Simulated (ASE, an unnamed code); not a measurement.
A thermal frame of CoSi2, cell Co32Si64, held well above this temperature first, below the measured melting point of 1599 K (tabulated, unchecked) (supercooled) [in the CHGNet run: it was liquid; mean temperature 1440 K (target 1440 K); density 4.52 g/cm³, volume +10 % from the start crystal's], from MD with the machine-learned potential CHGNet 0.3.0 in ASE at 1440 K. DFT level: PBE (plane waves, PAW; the unnamed code).

```yaml
plane_wave_cutoff: 420 eV
k-points: one point, (1/4, 1/4, 1/4)
Fermi-Dirac width: 0.124 eV
spin: not polarised; no spin-orbit coupling
```

A check of the k-sampling: on the last frame of the same run a denser mesh moved the PBE forces by 0.036 eV/Å rms, the static pressure by 0.00 GPa and the free energy by 1 meV/atom.

```yaml
crystal:
  lattice:
    - [11.05695, 0.00000, 0.00000]
    - [0.00000, 11.05695, 0.00000]
    - [0.00000, 0.00000, 11.05695]
  atoms:
    - { symbol: Co, position: [0.10346, 0.93431, 0.00933] }
    - { symbol: Si, position: [0.48425, 0.32683, 0.30189] }
    - { symbol: Si, position: [0.20931, 0.39179, 0.33564] }
    - { symbol: Co, position: [0.10923, 0.23674, 0.21836] }
    - { symbol: Si, position: [0.06170, 0.06742, 0.14184] }
    - { symbol: Si, position: [0.96979, 0.37511, 0.21744] }
    - { symbol: Co, position: [0.33241, 0.54222, 0.32122] }
    - { symbol: Si, position: [0.38075, 0.16529, 0.78130] }
    - { symbol: Si, position: [0.50110, 0.92415, 0.26457] }
    - { symbol: Co, position: [0.16473, 0.15006, 0.99082] }
    - { symbol: Si, position: [0.38598, 0.46150, 0.14869] }
    - { symbol: Si, position: [0.22040, 0.60935, 0.46359] }
    - { symbol: Co, position: [0.03057, 0.92588, 0.62706] }
    - { symbol: Si, position: [0.46697, 0.33326, 0.87934] }
    - { symbol: Si, position: [0.84659, 0.07423, 0.95484] }
    - { symbol: Co, position: [0.82684, 0.26076, 0.87492] }
    - { symbol: Si, position: [0.08914, 0.01938, 0.82649] }
    - { symbol: Si, position: [0.02881, 0.20620, 0.83019] }
    - { symbol: Co, position: [0.42504, 0.03820, 0.59831] }
    - { symbol: Si, position: [0.72570, 0.28157, 0.38718] }
    - { symbol: Si, position: [0.23741, 0.30237, 0.61599] }
    - { symbol: Co, position: [0.11483, 0.22554, 0.44936] }
    - { symbol: Si, position: [0.94512, 0.65025, 0.18939] }
    - { symbol: Si, position: [0.16211, 0.48651, 0.88034] }
    - { symbol: Co, position: [0.06021, 0.53786, 0.06515] }
    - { symbol: Si, position: [0.45746, 0.77744, 0.41596] }
    - { symbol: Si, position: [0.03817, 0.73633, 0.69302] }
    - { symbol: Co, position: [0.12633, 0.92939, 0.29646] }
    - { symbol: Si, position: [0.99958, 0.57986, 0.48999] }
    - { symbol: Si, position: [0.22605, 0.74989, 0.95365] }
    - { symbol: Co, position: [0.29474, 0.55918, 0.02935] }
    - { symbol: Si, position: [0.77644, 0.07887, 0.16372] }
    - { symbol: Si, position: [0.26341, 0.85434, 0.16155] }
    - { symbol: Co, position: [0.43221, 0.87856, 0.02198] }
    - { symbol: Si, position: [0.49113, 0.52100, 0.42642] }
    - { symbol: Si, position: [0.22731, 0.09949, 0.36012] }
    - { symbol: Co, position: [0.06042, 0.54091, 0.30021] }
    - { symbol: Si, position: [0.24352, 0.78425, 0.68543] }
    - { symbol: Si, position: [0.91972, 0.88746, 0.85735] }
    - { symbol: Co, position: [0.87853, 0.73183, 0.57651] }
    - { symbol: Si, position: [0.77841, 0.57899, 0.66381] }
    - { symbol: Si, position: [0.20703, 0.07224, 0.60850] }
    - { symbol: Co, position: [0.03823, 0.54301, 0.73446] }
    - { symbol: Si, position: [0.50224, 0.99358, 0.78914] }
    - { symbol: Si, position: [0.23582, 0.54581, 0.67058] }
    - { symbol: Co, position: [0.27064, 0.76108, 0.33499] }
    - { symbol: Si, position: [0.63051, 0.92502, 0.98380] }
    - { symbol: Si, position: [0.30069, 0.99788, 0.97105] }
    - { symbol: Co, position: [0.82260, 0.94142, 0.30109] }
    - { symbol: Si, position: [0.29862, 0.24332, 0.13540] }
    - { symbol: Si, position: [0.74820, 0.30345, 0.16871] }
    - { symbol: Co, position: [0.55188, 0.29374, 0.09841] }
    - { symbol: Si, position: [0.67766, 0.36022, 0.95036] }
    - { symbol: Si, position: [0.74347, 0.60577, 0.45306] }
    - { symbol: Co, position: [0.92270, 0.20142, 0.07698] }
    - { symbol: Si, position: [0.75712, 0.81297, 0.11915] }
    - { symbol: Si, position: [0.11747, 0.32431, 0.02770] }
    - { symbol: Co, position: [0.70015, 0.97752, 0.79631] }
    - { symbol: Si, position: [0.96757, 0.14520, 0.34341] }
    - { symbol: Si, position: [0.55654, 0.56800, 0.69167] }
    - { symbol: Co, position: [0.45083, 0.12981, 0.25587] }
    - { symbol: Si, position: [0.42156, 0.68662, 0.92389] }
    - { symbol: Si, position: [0.50361, 0.09002, 0.06140] }
    - { symbol: Co, position: [0.41021, 0.42899, 0.67694] }
    - { symbol: Si, position: [0.64580, 0.07489, 0.63147] }
    - { symbol: Si, position: [0.75848, 0.27809, 0.61382] }
    - { symbol: Co, position: [0.77721, 0.13038, 0.48553] }
    - { symbol: Si, position: [0.04986, 0.39760, 0.56265] }
    - { symbol: Si, position: [0.97385, 0.13630, 0.58418] }
    - { symbol: Co, position: [0.64848, 0.44827, 0.30880] }
    - { symbol: Si, position: [0.87850, 0.43043, 0.97316] }
    - { symbol: Si, position: [0.88470, 0.41849, 0.73681] }
    - { symbol: Co, position: [0.56605, 0.52841, 0.03963] }
    - { symbol: Si, position: [0.62839, 0.06434, 0.35186] }
    - { symbol: Si, position: [0.45172, 0.85404, 0.61793] }
    - { symbol: Co, position: [0.60389, 0.70284, 0.54974] }
    - { symbol: Si, position: [0.17199, 0.64574, 0.17391] }
    - { symbol: Si, position: [0.67266, 0.76018, 0.34116] }
    - { symbol: Co, position: [0.88724, 0.38568, 0.42499] }
    - { symbol: Si, position: [0.94791, 0.65306, 0.91892] }
    - { symbol: Si, position: [0.45781, 0.70017, 0.12763] }
    - { symbol: Co, position: [0.80100, 0.61013, 0.05807] }
    - { symbol: Si, position: [0.97573, 0.85375, 0.42286] }
    - { symbol: Si, position: [0.96464, 0.88847, 0.18394] }
    - { symbol: Co, position: [0.40067, 0.64311, 0.56745] }
    - { symbol: Si, position: [0.71650, 0.79783, 0.71909] }
    - { symbol: Si, position: [0.65014, 0.61390, 0.18950] }
    - { symbol: Co, position: [0.35049, 0.85477, 0.82551] }
    - { symbol: Si, position: [0.53517, 0.27884, 0.61140] }
    - { symbol: Si, position: [0.41514, 0.15907, 0.44854] }
    - { symbol: Co, position: [0.64752, 0.39764, 0.75344] }
    - { symbol: Si, position: [0.19547, 0.87168, 0.47505] }
    - { symbol: Si, position: [0.81515, 0.93893, 0.55318] }
    - { symbol: Co, position: [0.78150, 0.79325, 0.92421] }
    - { symbol: Si, position: [0.64628, 0.63137, 0.88053] }
    - { symbol: Si, position: [0.66852, 0.17952, 0.83284] }
```

Forces from the machine-learned potential CHGNet 0.3.0 on some atoms (eV/Å):

```csv
atom,Fx Fy Fz
Si9,-1.119 -0.149 -1.411
Co10,0.138 -0.760 -0.827
Si24,0.387 0.142 0.938
Si32,0.004 0.089 -0.117
Si39,1.914 1.113 -0.683
Si44,-0.861 -0.918 0.560
Co49,-1.721 -0.415 1.591
Si66,0.391 1.236 0.561
Si80,0.510 -0.097 -0.511
Si96,-1.829 -1.449 -0.929
```

Task: Give the DFT forces on the same atoms (eV/Å), the static pressure (no kinetic part).

Result: 
| atom | Fx Fy Fz |
|---|---|
| Si9 | -1.024 -0.290 -1.164 |
| Co10 | 1.021 -1.207 -0.462 |
| Si24 | 0.209 0.249 0.805 |
| Si32 | -0.399 0.281 -0.012 |
| Si39 | 2.907 1.813 -1.070 |
| Si44 | -0.123 -1.189 0.776 |
| Co49 | -1.959 0.034 1.651 |
| Si66 | 0.650 0.845 0.299 |
| Si80 | 0.798 0.008 -0.790 |
| Si96 | -2.690 -1.707 -1.070 |
- static pressure (no kinetic part): 1.75 GPa
